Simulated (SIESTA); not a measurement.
## SIESTA run on a (110) slab of W (cut from a parent of space group no. 229; 3 atoms in the cell): self-consistent single point

Computed with GGA PBE, numerical atomic orbitals DZP, PseudoDojo PBE standard norm-conserving potentials (rewritten from UPF to PSML) (SIESTA).

This input was run:

```
# files in the folder: W.psml (PseudoDojo PBE standard)
SystemName  W
SystemLabel W

NumberOfAtoms                3
NumberOfSpecies              1
%block ChemicalSpeciesLabel
  1 74 W
%endblock ChemicalSpeciesLabel
LatticeConstant              1.0 Ang
%block LatticeVectors
     2.722957000    0.000000000    0.000000000
    -3.630609000    2.567229000    0.000000000
     0.000000000    0.000000000   18.446601000
%endblock LatticeVectors
AtomicCoordinatesFormat      Ang
%block AtomicCoordinatesAndAtomicSpecies
     0.000000000    0.000000000    7.000005468  1
     0.907652500    1.283614500    9.223300500  1
     0.000000000    0.000000000   11.446595532  1
%endblock AtomicCoordinatesAndAtomicSpecies

XC.functional                GGA
XC.authors                   PBE
PAO.BasisSize                DZP
PAO.EnergyShift              0.01 Ry
MeshCutoff                   350 Ry
%block kgrid.MonkhorstPack
    9   0   0  0.0
    0   9   0  0.0
    0   0   1  0.0
%endblock kgrid.MonkhorstPack
OccupationFunction           FD
ElectronicTemperature        1160.45 K

MaxSCFIterations             150
SCF.Mixer.Method             Broyden
SCF.Mixer.Weight             0.2
SCF.Mixer.History            8
SCF.DM.Tolerance             1.0E-04
Diag.ParallelOverK           true
WriteForces                  true
```

Output (repeated stretches shortened):

```
reinit: Reading from file input.fdf

reinit: System Name: W
reinit: System Label: W

coor:   Atomic-coordinates input format  =     Cartesian coordinates
coor:                                          (in Angstroms)

siesta: Atomic coordinates (Bohr) and species
siesta:      0.00000   0.00000  13.22809  1        1
siesta:      1.71521   2.42568  17.42951  1        2
siesta:      0.00000   0.00000  21.63093  1        3

siesta: System type = slab

initatomlists: Number of atoms, orbitals, and projectors:      3    57    96

siesta: ******************** Simulation parameters ****************************
redata: Spin configuration                          = none
redata: Time-Reversal Symmetry                      = T
redata: Number of Atomic Species                    =        1
redata: Mesh Cutoff                                 =   350.0000 Ry
redata: Net charge of the system                    =     0.0000 |e|
redata: Min. number of SCF Iter                     =        0
redata: Max. number of SCF Iter                     =      150
redata: SCF convergence failure will abort job
redata: SCF mix quantity                            = Hamiltonian
redata: Mix DM or H after convergence               =   F
redata: Recompute H after scf cycle                 =   F
redata: Mix DM in first SCF step                    =   T
redata: No kicks to SCF
redata: DM Mixing Weight for Kicks                  =     0.5000
redata: Require Harris convergence for SCF          =   F
redata: Harris energy tolerance for SCF             =     0.000100 eV
redata: Require DM convergence for SCF              =   T
redata: DM tolerance for SCF                        =     0.000100
redata: Require EDM convergence for SCF             =   F
redata: EDM tolerance for SCF                       =     0.001000 eV
redata: Require H convergence for SCF               =   T
redata: Hamiltonian tolerance for SCF               =     0.001000 eV
redata: Require (free) Energy convergence for SCF   =   F
redata: (free) Energy tolerance for SCF             =     0.000100 eV
redata: Using DFT-D3 dispersion                     =   F
redata: Using Saved Data (generic)                  =   F
redata: Method of Calculation                       = Diagonalization
redata: Electronic Temperature                      =  1160.4500 K
redata: Number of TDED substeps                     =        3
redata: Dynamics option                             = Single-point calculation
redata: Save all siesta data in one NC              =   F
redata: ***********************************************************************

%block SCF.Mixers
  Broyden
%endblock SCF.Mixers

%block SCF.Mixer.Broyden
  # Mixing method
  method broyden

  # Mixing options
  weight 0.2000
  weight.linear 0.2000
  weight.prime 0.2000
  history 8
%endblock SCF.Mixer.Broyden

DM_history_depth set to one: no extrapolation allowed by default for geometry relaxation
Size of DM history Fstack: 1
Total number of electrons:    42.000000
Total ionic charge:    42.000000

* ProcessorY, Blocksize:    1  58

* Orbital distribution balance (max,min):    57    57

 Kpoints in:           45 . Kpoints trimmed:           41

siesta: k-grid: Number of k-points = 41
siesta: k-points from Monkhorst-Pack grid
siesta: k-cutoff (effective) =     9.223 Ang
siesta: k-point supercell and displacements
siesta: k-grid:     9     0     0      0.000
siesta: k-grid:     0     9     0      0.000
siesta: k-grid:     0     0     1      0.000

diag: Algorithm                                     = D&C
diag: Parallel over k                               =   F
diag: Use parallel 2D distribution                  =   F
diag: Parallel block-size                           = 58
diag: Parallel distribution                         =     1 x     1
diag: Used triangular part                          = Lower
diag: Absolute tolerance                            =  0.100E-15
diag: Orthogonalization factor                      =  0.100E-05
diag: Memory factor                                 =  1.0000

superc: Internal auxiliary supercell:    11 x     7 x     1  =      77
superc: Number of atoms, orbitals, and projectors:    231   4389   7392

                        Single-point calculation

superc: Internal auxiliary supercell:    11 x     7 x     1  =      77
superc: Number of atoms, orbitals, and projectors:    231   4389   7392

outcell: Unit cell vectors (Ang):
        2.722957    0.000000    0.000000
       -3.630609    2.567229    0.000000
        0.000000    0.000000   18.446601

outcell: Cell vector modules (Ang)   :    2.722957    4.446570   18.446601
outcell: Cell angles (23,13,12) (deg):     90.0000     90.0000    144.7356
outcell: Cell volume (Ang**3)        :    128.9501
new_DM -- step:     1
Initializing Density Matrix...

Attempting to read DM from file... Failed...
DM filled with atomic data:

InitMesh: MESH = 32 x 48 x 270 = 414720
InitMesh: Mesh cutoff (required, used) =   350.000   393.627 Ry

stepf: Fermi-Dirac step function

        iscf     Eharris(eV)        E_KS(eV)     FreeEng(eV)     dDmax    Ef(eV) dHmax(eV)
   scf:    1    -6174.847414    -6183.830093    -6183.901416  1.187758 -2.220600 10.818128
   scf:    2    -6184.397737    -6184.918430    -6185.000203  0.106158 -3.016211  3.804565
   scf:    3    -6184.708160    -6185.504200    -6185.577689  0.243914 -3.094897  6.998797
   scf:    4    -6186.415600    -6186.153002    -6186.235310  0.088766 -3.554565  0.660075
   scf:    5    -6186.273881    -6186.229085    -6186.315749  0.084293 -3.640042  0.067790
   scf:    6    -6186.229512    -6186.229317    -6186.316034  0.002310 -3.624807  0.034615
   [... 3 lines left out ...]
   scf:   10    -6186.229623    -6186.229598    -6186.316282  0.000228 -3.612095  0.002803
   scf:   11    -6186.229634    -6186.229616    -6186.316284  0.000174 -3.612307  0.001933
   scf:   12    -6186.229641    -6186.229629    -6186.316284  0.000131 -3.612475  0.001391
   scf:   13    -6186.229647    -6186.229638    -6186.316284  0.000096 -3.612603  0.001052
   scf:   14    -6186.229651    -6186.229644    -6186.316285  0.000072 -3.612704  0.000796

SCF Convergence by DM+H criterion
max |DM_out - DM_in|         :     0.0000716589
max |H_out - H_in|      (eV) :     0.0007956282
SCF cycle converged after 14 iterations

Using DM_out to compute the final energy and forces

siesta: E_KS(eV) =            -6186.2296

siesta: E_KS - E_eggbox =     -6186.2296

siesta: Atomic forces (eV/Ang):
     1   -0.000000    0.000000    0.105996
     2    0.000000   -0.000000    0.000001
     3    0.000000   -0.000000   -0.105997
   Tot    0.000000    0.000000   -0.000000
   Max    0.105997
   Res    0.049967    sqrt( Sum f_i^2 / 3N )
   Max    0.105997    constrained

Stress tensor Voigt[x,y,z,yz,xz,xy] (kbar):       23.03       29.24        5.84       -0.00       -0.00        8.75
(Free)E + p*V (eV/cell)    -6187.8753
Target enthalpy (eV/cell)    -6186.3163

siesta: Program's energy decomposition (eV):
siesta: Ebs     =     -1339.753483
siesta: Eions   =     11214.490792
siesta: Ena     =      3576.916683
siesta: Ekin    =      1653.655156
siesta: Enl     =      1021.212425
siesta: Eso     =         0.000000
siesta: Edftu   =         0.000000
siesta: DEna    =       122.593081
siesta: DUscf   =         2.845233
siesta: DUext   =         0.000000
siesta: Ex      =     -1258.504901
siesta: Ec      =       -90.456528
siesta: Exc     =     -1348.961429
siesta: Eharris =     -6186.229651
siesta: Etot    =     -6186.229644
siesta: FreeEng =     -6186.316285

siesta: Atomic forces (eV/Ang):
siesta:      1   -0.000000    0.000000    0.105996
siesta:      2    0.000000   -0.000000    0.000001
siesta:      3    0.000000   -0.000000   -0.105997
siesta: ----------------------------------------
siesta:    Tot    0.000000    0.000000   -0.000000

siesta: Stress tensor (static) (eV/Ang**3):
siesta:     0.014374    0.005462   -0.000000
siesta:     0.005462    0.018251   -0.000000
siesta:    -0.000000   -0.000000    0.003645

siesta: Cell volume =        128.950119 Ang**3

siesta: Pressure (static):
siesta:                Solid            Molecule  Units
siesta:          -0.00013168         -0.00011841  Ry/Bohr**3
siesta:          -0.01209002         -0.01087166  eV/Ang**3
siesta:         -19.37034798        -17.41832372  kBar

siesta: Electric dipole (a.u.)  =    0.000000    0.000000    0.000001
siesta: Electric dipole (Debye) =    0.000000    0.000000    0.000003
```

The run converged in 14 iterations.

The starting cell has typed, rounded lattice constants, without a prior relaxation at this level. The slab is cut from that crystal, and its faces are unrelaxed. Its lattice was rescaled by up to half a per cent. Spin polarisation is off. Values carry the incompleteness of an atom-centred basis.

Cost on one core of a shared machine: roughly 50 s.
